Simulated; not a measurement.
A 32-atom cell of (B,Al)N started in the wurtzite structure, site fractions B 0.500, Al 0.500, short-range order +0.50 in the first shell of the mixed sites (0 is random, a negative value favours unlike neighbours), space group P3m1 at the end, an ordered arrangement that its symmetry holds. The mixed sublattice has 16 sites.

The mixing enthalpy is taken against the end members in the wurtzite type (which need not be the stable form of BN), relaxed in the same cell and mesh.

Method: PBE (plane waves to 420 eV, PAW). Spin–orbit coupling is left out; PBE gaps are too small against experiment. Its k-point mesh 4×4×2, Fermi–Dirac width 0.01 eV.

| cell | energy at zero smearing (eV) |
|---|---|
| BN | -8675.862 |
| AlN | -14788.063 |
| AlBN2 | -11720.611 |

**Question.** Work out the mixing enthalpy per mixed site and the interaction parameter Ω of a regular solution.

**Answer.** With x = 8/16 of the second end member, ΔH = [-11720.611 − 8/16 × (-8675.862) − 8/16 × (-14788.063)] / 16 = 710 meV against the separate end members. Ω = ΔH / x(1 − x) = 2838 meV.
